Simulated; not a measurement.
Response to strain in WS2

Take WS$_{2}$ in the 2H-MoS2 type structure (space group P6_3/mmc, No. 194; a = 3.115 Å, c = 11.773 Å; layered, stacked along the Cartesian z axis) as the base. Axes: x lies along a and z along c of the hexagonal cell.

Strains are applied to the cell and any free atomic positions relax; under biaxial strain the out-of-plane vector relaxes too.

All numbers come from PBEsol-D3(BJ), without spin-orbit coupling.

```tsv
change	shortest interatomic distance	gap character
base	2.389 Å	indirect, Γ → K–Γ (44 % along)
biaxial strain +0.70 %, plane normal [001], relaxed out of plane	2.393 Å	indirect, Γ → K–Γ (44 % along)
isotropic strain +0.44 %	2.392 Å	indirect, Γ → K–Γ (44 % along)
uniaxial strain ε_yy = +4.71 %	2.394 Å	indirect, Γ → Σ₀–Γ (47 % along)
```

With W present, leaving out spin-orbit coupling can change the band edges. Whether these cells are dynamically stable was not tested. Labels are those of the standard path for the cell's own space group.
